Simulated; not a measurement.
## ZrS2, response to strain

The reference is ZrS₂ in the CdI2 type structure (space group P-3m1, No. 164; a = 3.635 Å, c = 5.720 Å; layered, stacked along the Cartesian z axis). Axes: x lies along a and z along c of the hexagonal cell.

Strains are applied to the cell and any free atomic positions relax; under biaxial strain the out-of-plane vector relaxes too.

The values are results of PBE-D3(BJ), scalar-relativistic without spin-orbit coupling, not measurements.

Notes on the quantities. in-plane stress: mean in-plane stress (compression positive).

| change | in-plane stress | smallest direct gap | ratio −ε⊥/ε∥ |
|---|---|---|---|
| base | – | 1.41 eV | – |
| biaxial strain −3.00 %, plane normal [001], relaxed out of plane | +5.4 GPa | 1.28 eV | 0.34 |
| biaxial strain −2.50 %, plane normal [001], relaxed out of plane | +4.4 GPa | 1.34 eV | 0.35 |
| biaxial strain −2.00 %, plane normal [001], relaxed out of plane | +3.5 GPa | 1.38 eV | 0.36 |
| biaxial strain −1.00 %, plane normal [001], relaxed out of plane | +1.7 GPa | 1.45 eV | 0.37 |
| biaxial strain −0.50 %, plane normal [001], relaxed out of plane | +0.8 GPa | … | – |
| biaxial strain +0.50 %, plane normal [001], relaxed out of plane | … | 1.38 eV | – |
| biaxial strain +2.00 %, plane normal [001], relaxed out of plane | -3.0 GPa | 1.28 eV | 0.41 |
| biaxial strain +2.50 %, plane normal [001], relaxed out of plane | -3.6 GPa | 1.26 eV | 0.42 |
| biaxial strain +3.00 %, plane normal [001], relaxed out of plane | -4.3 GPa | 1.23 eV | 0.43 |

What belongs in the blanks?


- biaxial strain −0.50 %, plane normal [001], relaxed out of plane, smallest direct gap: 1.44 eV
- biaxial strain +0.50 %, plane normal [001], relaxed out of plane, in-plane stress: -0.8 GPa

Whether these cells are dynamically stable was not tested.
